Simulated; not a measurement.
rock salt PbTe, (110) cell, on its own PBE lattice.

```xyz
4
Lattice="4.6453 0.0000 0.0000 0.0000 6.5687 0.0000 0.0000 0.0000 4.6453" Properties=species:S:1:pos:R:3 pbc="T T T"
Pb     0.0000     0.0000     0.0000
Te     0.0000     3.2843     0.0000
Pb     2.3226     3.2843     2.3226
Te     2.3226     0.0000     2.3226
```

Values marked by level come from PBE (plane waves to 420 eV, PAW); PBE with spin-orbit coupling (plane waves to 420 eV, PAW); HSE06 (plane waves to 420 eV, PAW); HSE06 with spin-orbit coupling (plane waves to 420 eV, PAW). Geometries and values that name no level are of the first. Values not marked SOC have no spin–orbit coupling. Its k-point mesh 7×5×7, Fermi–Dirac width 0.01 eV. HSE06 ran on meshes of its own (4×3×4); its edges and gaps are taken over the mesh and over extra points off it, mostly where PBE has its edges.

All levels ran on one geometry.

| level | mesh | gap (eV) | valence edge over the mean potential (eV) | conduction edge (eV) |
|---|---|---|---|---|
| PBE | 7×5×7 | 0.83 | 1.68 | 2.51 |
| HSE06 | 4×3×4 | 1.23 | 1.40 | 2.63 |
| PBE+SOC | 7×5×7 | under 0.05 | – | – |
| HSE06+SOC | 4×3×4 | 0.28 | 1.51 | 1.78 |
